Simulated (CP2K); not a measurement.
## A short convergence ladder for ZnS (P6_3mc, 4 atoms in the cell)

```yaml
crystal:
  lattice:
    - [3.80090, 0.00000, 0.00000]
    - [-1.90045, 3.29168, 0.00000]
    - [0.00000, 0.00000, 6.22870]
  atoms:
    - { symbol: Zn, position: [0.66667, 0.33333, 0.50000] }
    - { symbol: Zn, position: [0.33333, 0.66667, 0.00000] }
    - { symbol: S, position: [0.66667, 0.33333, 0.87500] }
    - { symbol: S, position: [0.33333, 0.66667, 0.37500] }
```

Base method: PBEsol, GPW, DZVP-MOLOPT-PBE-GTH basis, GTH-PBE potentials (POTENTIAL_UZH) in CP2K 2026.2.

Base settings: CUTOFF = 600 Ry; REL_CUTOFF = 60 Ry; SMEAR/METHOD = FERMI_DIRAC; ELECTRONIC_TEMPERATURE = 232.09 K; KPOINTS/SCHEME = MONKHORST-PACK 3 3 2; GAMMA_CENTERED = T; XC_FUNCTIONAL = PBE:PBESOL; Zn/BASIS_SET = DZVP-MOLOPT-PBE-GTH-q12; Zn/POTENTIAL = GTH-PBE-q12; S/BASIS_SET = DZVP-MOLOPT-PBE-GTH-q6.

**The size of a vacancy's supercell**

On ZnS (P6_3mc, 4 atoms in the cell), and larger cells.

Steps: 1 x 1 x 1 supercell, one S atom taken out, nothing relaxed; 2 x 1 x 1 supercell, one S atom taken out, nothing relaxed; and so on, with the mesh thinned in proportion.

Only quantities that move along the ladder and can be compared are tabulated.

| atoms | energy of the cell with the vacancy less the whole one (holds the removed atom on the program's zero: only its change counts) (eV) |
|---|---|
| 4 | 280.664 |
| 8 | 281.164 |
| 16 | 281.371 |

Smallest size that holds the energy of the cell with the vacancy less the whole one (holds the removed atom on the program's zero: only its change counts) within 0.1 eV: not settled: the last two steps still differ by 0.21 eV, over half the tolerance, so the ladder does not show it.

On the base run: the starting cell has typed, rounded lattice constants, without a prior relaxation at this level. Its lattice was rescaled by up to half a per cent. Values carry the incompleteness of an atom-centred basis. The potentials were made for another functional than the one used.
